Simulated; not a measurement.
H on the 1x1 (101) surface of tetragonal ZrO2 (a metastable polymorph) (cut with top plane O), one in a 2x1 cell, started at the site 'bridge O-Zr (span 2.0 Å)'

Host crystal: tetragonal ZrO2, with a band gap (PBE, scalar-relativistic without spin-orbit coupling).

Computed with PBE (plane waves to 420 eV, PAW).

Slab: 37 atoms, 7.6 Å thick at the start under the adsorbate (thin: gaps and levels are the slab's own); k 3x3x1, smearing 0.01 eV, dipole-corrected; 16 atoms held, the rest relaxed; no symmetry held; spin-polarised, ending with about 1.0 μB a cell; orders that need a larger cell were not tried, no spin-orbit, no U, no dispersion correction. At the end it is bonded to O. In PBE this state lies 0.16 eV over the lowest of the starts that converged ('top O').

```yaml
energy of the end state, in which the adsorbate broke or entered a bond of the host, against ½ H2(g): 1.10 eV
change_of_the_step_from_the_bottom_to_the_top_vacuum_level_against_the_clean_slab: -0.59 eV
energy_released_by_relaxation: 1.23 eV
height of the binding atom over the mean of the host atoms within 0.3 Å of the top one: 0.802 Å
magnetic_moment_of_the_cell: 1.00 μB
largest_move_of_a_host_atom: 0.64 Å
note: in the relaxation the adsorbate left its starting site by 1.0 Å
cost: around 70 core-minutes (rough)
```

A negative adsorption energy means that the adsorbate is more stable on the surface than in its reference.
